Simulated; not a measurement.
**Effective masses and thermopower of GaAs (R3m)**

Input:

```
CELL_PARAMETERS angstrom
     -0.09592     2.83396     2.83396
      2.83396    -0.09592     2.83396
      2.83396     2.83396    -0.09592
ATOMIC_POSITIONS crystal
  Ga 0.99776 0.99776 0.99776
  As 0.25224 0.25224 0.25224
```

Method: r2SCAN with spin-orbit coupling, rigid bands (plane waves, PAW). Condition of this run: biaxial stress in (111) of -4.8 GPa (compression positive) (the target of the relaxation). How the cell was made: cell and atoms relaxed with PBEsol, then loaded as said.

band gap: 0.31 eV
hole transport mass (300 K, dilute; arithmetic mean of the three principal masses, which is much lighter along [111] than across it, so not the mass that gives the mean conductivity): 0.39 mₑ
effective density of states N_v (300 K): 4.2e18 cm⁻³
density-of-states mass, holes: 0.30 mₑ
Seebeck coefficient, p-type 1e19 cm⁻³, 300 K: 176 μV/K

Rigid bands; masses and Seebeck coefficients take one relaxation time τ for all states and one kind of carrier; polarons and phonon drag are left out. Geometry: cell and atoms relaxed with PBEsol.
